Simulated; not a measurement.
```yaml
crystal:
  lattice:
    - [3.57143, 0.00041, -0.03378]
    - [0.00027, 3.57066, 0.10185]
    - [-0.44221, 1.63524, 30.91385]
  atoms:
    - { symbol: C, position: [0.96474, 0.09403, 0.04567] }
    - { symbol: C, position: [0.46226, 0.58776, 0.04678] }
    - { symbol: C, position: [0.12961, 0.44648, 0.01876] }
    - { symbol: C, position: [0.79249, 0.76860, 0.02099] }
    - { symbol: C, position: [0.47554, 0.04927, 0.10555] }
    - { symbol: C, position: [0.97514, 0.55037, 0.10420] }
    - { symbol: C, position: [0.70832, 0.30733, 0.07589] }
    - { symbol: C, position: [0.23161, 0.83249, 0.07581] }
    - { symbol: C, position: [0.98730, 0.00908, 0.16273] }
    - { symbol: C, position: [0.48728, 0.50897, 0.16276] }
    - { symbol: C, position: [0.23047, 0.28081, 0.13379] }
    - { symbol: C, position: [0.73219, 0.77813, 0.13380] }
    - { symbol: C, position: [0.49928, 0.96809, 0.22066] }
    - { symbol: C, position: [0.99921, 0.46824, 0.22060] }
    - { symbol: C, position: [0.74286, 0.23813, 0.19169] }
    - { symbol: C, position: [0.24370, 0.73906, 0.19168] }
    - { symbol: C, position: [0.01163, 0.92777, 0.27851] }
    - { symbol: C, position: [0.51079, 0.42683, 0.27852] }
    - { symbol: C, position: [0.25520, 0.19780, 0.24954] }
    - { symbol: C, position: [0.75528, 0.69766, 0.24960] }
    - { symbol: C, position: [0.52402, 0.88510, 0.33641] }
    - { symbol: C, position: [0.02231, 0.38778, 0.33641] }
    - { symbol: C, position: [0.76720, 0.15682, 0.30747] }
    - { symbol: C, position: [0.26721, 0.65693, 0.30744] }
    - { symbol: C, position: [0.04618, 0.85861, 0.39432] }
    - { symbol: C, position: [0.52289, 0.33344, 0.39440] }
    - { symbol: C, position: [0.27896, 0.11665, 0.36465] }
    - { symbol: C, position: [0.77935, 0.61556, 0.36600] }
    - { symbol: C, position: [0.62486, 0.71951, 0.45144] }
    - { symbol: C, position: [0.96201, 0.39737, 0.44922] }
    - { symbol: C, position: [0.78977, 0.07192, 0.42454] }
    - { symbol: C, position: [0.29222, 0.57819, 0.42342] }
    - { symbol: Hf, position: [0.57875, 0.49268, 0.52347] }
    - { symbol: Hf, position: [0.09800, 0.93011, 0.60685] }
    - { symbol: O, position: [0.07218, 0.30512, 0.49399] }
    - { symbol: O, position: [0.08679, 0.45471, 0.57311] }
    - { symbol: O, position: [0.60440, 0.91608, 0.64049] }
    - { symbol: O, position: [0.58225, 0.95740, 0.55588] }
    - { symbol: Hf, position: [0.61526, 0.36504, 0.69234] }
    - { symbol: Hf, position: [0.13967, 0.80533, 0.77784] }
    - { symbol: O, position: [0.10867, 0.40206, 0.65876] }
    - { symbol: O, position: [0.12993, 0.32794, 0.74432] }
    - { symbol: O, position: [0.64625, 0.77132, 0.81142] }
    - { symbol: O, position: [0.62502, 0.84269, 0.72585] }
    - { symbol: Hf, position: [0.65690, 0.23674, 0.86332] }
    - { symbol: Hf, position: [0.17577, 0.67409, 0.94673] }
    - { symbol: O, position: [0.15048, 0.25683, 0.82967] }
    - { symbol: O, position: [0.17238, 0.20946, 0.91432] }
    - { symbol: O, position: [0.68232, 0.86099, 0.97623] }
    - { symbol: O, position: [0.66790, 0.71271, 0.89705] }
```

The first 32 atoms are the substrate (C-dia), the rest the film (HfO2-t).

Values marked by level come from PBE (plane waves to 420 eV, PAW); HSE06 (plane waves to 420 eV, PAW). Geometries and values that name no level are of the first. Scalar-relativistic, without spin–orbit coupling; PBE gaps are too small against experiment. Its k-point mesh 7×7×1, Fermi–Dirac width 0.05 eV. HSE06 ran on meshes of its own (9×9×9, 5×5×3); its edges and gaps are taken over the mesh and over extra points off it, mostly where PBE has its edges.

Problem. Describe the bonding at the interfaces and give the band alignment.

Solution. A periodic stack without vacuum, tetragonal HfO2 (0 0 1) on diamond (0 0 1) (film strained to the substrate, faces as cut): substrate slab C32, film Hf6O12, surface cells [[0, -1], [2, 1]] and [[0, 1], [-1, 0]], film strained by -0.9 and -0.9 %, faces C/C and O/O as cut (like faces can put a slab off its formula).
- interface area = 12.8 Å²
- period = 30.85 Å
- gaps between the outermost planes at the two interfaces = 1.31 and 1.31 Å
- C–Hf contacts across the interfaces within 1.22 times the sum of covalent radii = 4, mean 2.53 Å
- C–O contacts across the interfaces within 1.22 times the sum of covalent radii = 2, mean 1.44 Å
- Fermi level over the substrate's valence edge (PBE) = +0.53 eV
- valence offset, film less substrate (PBE) = -3.40 eV
- conduction offset (PBE) = -2.84 eV
- valence offset, film less substrate (HSE06 edges on the PBE line-up) = -3.84 eV
- conduction offset (HSE06 edges on the PBE line-up) = -2.79 eV
- spin-polarised check at this geometry = falls back to no moment
